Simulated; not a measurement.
# an ordered model of crystalline InGaZnO4 (ordered Ga and Zn layers): the defect O interstitial started as a split pair with O

Calculation: PBE, PAW (plane waves to 420 eV). A supercell of 189 sites (3×3×1 repeats of a cell of 21 atoms) was used; the energies come from a 2×2×1 Γ-centred sampling of its zone. Site at the start: split with O(3). Finite-size correction: monopole term and site-potential alignment. Dielectric constants: PBE linear response of the host. Host gap at this level: 1.11 eV. A cell of this size leaves errors of a few tenths of an eV. Levels are measured in PBE's own, too narrow, gap. Spin–orbit coupling is left out, which matters for these heavy elements. Each state is the lowest found from its start.

The name describes the start; the neighbours show where the atoms ended.

Charges with a result: 0, −1, −2. Others weren't obtained, and one of them could lie lower, also by skipping a charge.

```tsv
charge	moment (μB)	point group	largest move off a lattice site (Å)	neighbours of the last O atom of the defect at the end (Å)	image correction with alignment (eV)	above the lowest spin state (eV)
0	not spin-polarised	Cs	0.32	O 1.44, In 2.11, In 2.11, O 2.54, Ga 2.57	0.00	0.00
0	0.0	Cs	0.32	O 1.44, In 2.11, In 2.11, O 2.54, Ga 2.57	0.00	0.00
−1*	quenched	Cs	0.32	O 1.44, In 2.11, In 2.12, O 2.54, Ga 2.56	–	0.00
−2*	not spin-polarised	–	0.32	O 1.45, In 2.12, In 2.12, O 2.55, Ga 2.56	–	0.00
```

* At this level the carrier isn't localised at the defect: at charge −1 electrons occupy the conduction band; at charge −2 electrons occupy the conduction band. Such a state is shallow or no state of the defect, and this cell gives it no level.

Point groups are those of the whole cell at tolerances of 0.03 and 0.1 Å ("near" where only the looser one holds); none is given for unsettled states.

Starting moments that weren't kept: charge 0 began with 2 μB and ended with 0.0; charge −1 began with 1 μB and ended with 0.0.

Not the lowest form: the same atoms on another site or from another start ended lower, by 0.43 eV at charge 0.

Flagged in the runs: a doubtful potential alignment, a host whose relaxation on this sampling wasn't shown to rest, a strain field that reaches the edge of the cell.
